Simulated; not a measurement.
Starting geometry of a relaxation of a model of amorphous silicon (Si64), as a machine-learned potential (CHGNet) and a short ab initio anneal left it, thermal displacements included (the thermostat lags, so the frame can be far hotter than the set 300 K). It is a model cell: composition and starting density were chosen by hand, and all elements were melted together.

```xyz
64
Lattice="11.0553 0.0000 0.0000 0.0000 11.0553 0.0000 0.0000 0.0000 11.0553" Properties=species:S:1:pos:R:3 pbc="T T T"
Si     3.8641     9.3593     3.6606
Si     1.4669     9.5505     9.8785
Si     3.2733    11.0128    10.6370
Si     5.7375     7.8052     3.9312
Si     4.9520    10.8599     9.1206
Si     6.9754     3.9949     6.2402
Si     8.4485     8.7449     9.2989
Si     7.7427     5.2932     7.8572
Si     9.1248     0.6142    10.8752
Si     6.8269     7.3443     8.1758
Si     4.8259     3.4636     1.1769
Si     8.6620     4.0495     2.3316
Si     0.2852     9.5561     3.1156
Si     1.9414     8.0290     4.2615
Si    10.5248     9.6008     0.4037
Si    10.1572     2.1657     5.0856
Si     4.6658     7.1151    11.0385
Si     1.4819     5.0214    11.0028
Si     3.5297     5.2812     7.5419
Si     9.1594     1.8291     1.8287
Si     2.3418     9.4077     6.3657
Si     6.5870    10.1954     1.5649
Si     6.3337     8.6460     5.9912
Si     3.9232     4.3615     5.3773
Si    10.1099     9.7932     7.8392
Si     5.3112     2.3853     3.2777
Si     0.8913     8.2527     8.0256
Si    10.5692     5.2989     1.2556
Si     6.9428     6.6256     0.7617
Si     3.6043     0.6769     3.4094
Si     6.9567    10.3935    10.2098
Si     6.5155     4.7256     2.1804
Si     0.8802     5.3214     3.3996
Si     0.9137     0.9380     9.5075
Si    10.7902     2.6408     7.3049
Si     9.3223     8.4278     3.8667
Si     7.0983     1.0872     2.8393
Si     7.6097     1.8001     7.1357
Si     9.5750     6.8144     7.2180
Si     3.1289     5.9756     3.5587
Si     7.4753     8.3061     2.3899
Si     8.0528     0.6575     5.0226
Si     8.5771     9.7602     5.9835
Si     9.8095     5.2357     9.1174
Si     2.1944     1.6033     1.9067
Si     3.7300     3.1265     8.5058
Si     9.9827     6.3754     4.8530
Si     5.2776     1.6878     7.7339
Si     3.4177     5.5773     1.3112
Si     4.4676     2.1359     5.4449
Si    10.9756     0.7512     3.0087
Si     2.3362     2.5823    10.8364
Si     4.5181     7.2955     8.6374
Si     9.1968     7.0672    10.9897
Si     1.8604     1.9301     7.6862
Si     1.1844     2.5345     3.9685
Si     6.0333     5.3517     4.3620
Si     1.7487     6.1564     8.8217
Si     4.4664     9.3835     1.2327
Si     2.3138     0.7727     5.3908
Si    10.9998     5.0025     7.3252
Si     9.4320     0.9042     8.5982
Si     4.6141     9.2343     7.3843
Si     8.7599     4.4510     4.7032
```

Calculation: PBE, scalar-relativistic without spin-orbit coupling (plane waves to 420 eV, PAW). Sampling: one k-point at (1/4, 1/4, 1/4); Fermi-Dirac width 0.05 eV; no spin polarisation. The cell may change its volume and shape.

Bonds are counted up to Si-Si 2.74 Å.

**Question.** What does the relaxation do?

**Answer.** The energy falls by 151 meV/atom in 38 steps, and the largest force component goes from 2.52 to 0.016 eV/Å. Self-consistency was reached. The volume changes by -3.6 %, to 1302.4 Å³ (the energy change holds a step of up to some meV/atom where a fresh plane-wave basis is taken at the new cell). Stress components of up to 0.0 GPa stay. Mean coordination at one set of cut-offs (metal atoms count anions alone where O, N, F or Cl are present): Si 3.97 to 4.22. A later run seeded with moments lost them.

**Question.** How do the atoms move (Å, apart from the cell's own change and a common shift)?

**Answer.** 
```
atom     dx     dy     dz
----  -----  -----  -----
Si39  -0.28  -0.43   1.43
Si44  -0.17  -1.30   0.04
Si8   -0.25  -0.59   0.37
Si64   0.33  -0.39  -0.42
Si52   0.63   0.17   0.07
Si6    0.51   0.14  -0.37
Si40  -0.60   0.19   0.03
Si2   -0.19   0.52   0.22
Si24  -0.05   0.58  -0.02
Si47   0.32  -0.47   0.05
Si27   0.11   0.53   0.11
Si12   0.20  -0.06  -0.50
Si34  -0.17   0.47   0.16
Si11  -0.31   0.25   0.27
Si14   0.06   0.44  -0.13
Si43  -0.01  -0.39  -0.20
Si17   0.13   0.35   0.19
Si25  -0.34  -0.22   0.02
Si45  -0.37  -0.12   0.03
Si58  -0.23   0.10  -0.30
Si1    0.12  -0.21  -0.31
Si33  -0.23  -0.31  -0.02
Si32   0.10  -0.03  -0.37
Si50  -0.14   0.35   0.05
Si60   0.11   0.28   0.22
Si13  -0.29  -0.17  -0.17
Si36   0.11  -0.31   0.15
Si55   0.32   0.03   0.14
Si19   0.05   0.30   0.15
Si20  -0.17  -0.18  -0.22
Si46   0.12   0.23   0.20
Si49  -0.07   0.32   0.01
Si23   0.15  -0.12   0.25
Si41  -0.04  -0.17   0.26
Si9   -0.06  -0.22  -0.21
Si62   0.10   0.07  -0.28
Si10   0.07  -0.29   0.04
Si54   0.18   0.23   0.09
Si7   -0.30  -0.06   0.02
Si48   0.15   0.26  -0.04
Si59  -0.05   0.25  -0.14
Si57  -0.19  -0.17  -0.14
Si4    0.06  -0.15   0.23
Si61  -0.14   0.22   0.00
Si53   0.22  -0.02   0.15
Si3    0.02   0.24  -0.09
Si26  -0.14  -0.21   0.02
Si5   -0.01   0.12  -0.22
Si35   0.23   0.04  -0.07
Si29   0.14   0.20   0.00
Si38  -0.05   0.04  -0.23
Si16  -0.04  -0.23  -0.06
Si18   0.13   0.05  -0.17
Si21   0.00   0.20  -0.09
Si28   0.11   0.00  -0.18
Si15   0.02  -0.18   0.04
Si30   0.01  -0.18   0.04
Si42   0.16  -0.07   0.01
Si51  -0.09   0.01  -0.10
Si37   0.06  -0.10  -0.01
Si31   0.03   0.10   0.05
Si63  -0.07   0.04  -0.03
Si56  -0.01   0.05  -0.02
Si22   0.01  -0.03  -0.01
```
